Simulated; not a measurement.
The parent structure is Al in the fcc (Cu type) structure (space group Fm-3m, No. 225; a = 3.992 Å).

The other end (x = 1) is Cu in the fcc (Cu type) structure (space group Fm-3m, No. 225): 11.44 Å³/atom, gap zero.

Method: r2SCAN, no spin-orbit coupling.

Before the change:

```
Item                Value
---------------  --------
Volume per atom  15.90 Å³
```

Modification: Cu replaces 50.0 % of the Al, ordered in a cell of 4 atoms (starting symmetry I4_1/amd) and fully relaxed.

Tabulated Pauling electronegativity and covalent radius: Al 1.61, 1.21 Å; Cu 1.90, 1.32 Å.

Starting cell:

```
CELL_PARAMETERS angstrom
      0.00000    -3.79574     0.00000
      0.00000     0.00000    -3.79574
      3.79574     1.89787     1.89787
ATOMIC_POSITIONS crystal
  Cu 0.00000 0.00000 0.00000
  Al 0.50000 0.50000 0.00000
  Al 0.75000 0.25000 0.50000
  Cu 0.25000 0.75000 0.50000
```

Predict the new mixing energy.

The mixing energy is -0.13 eV/atom (to 0.01 eV only: unlike meshes or grids).

Estimate the effect on the volume per atom.

The volume per atom decreases by 2.726 Å³ to 13.18 Å³.

Each cell is one ordered arrangement of few atoms, which overstates ordering effects compared with a random alloy. No phonon test of stability was made. The final runs are not spin-polarised.
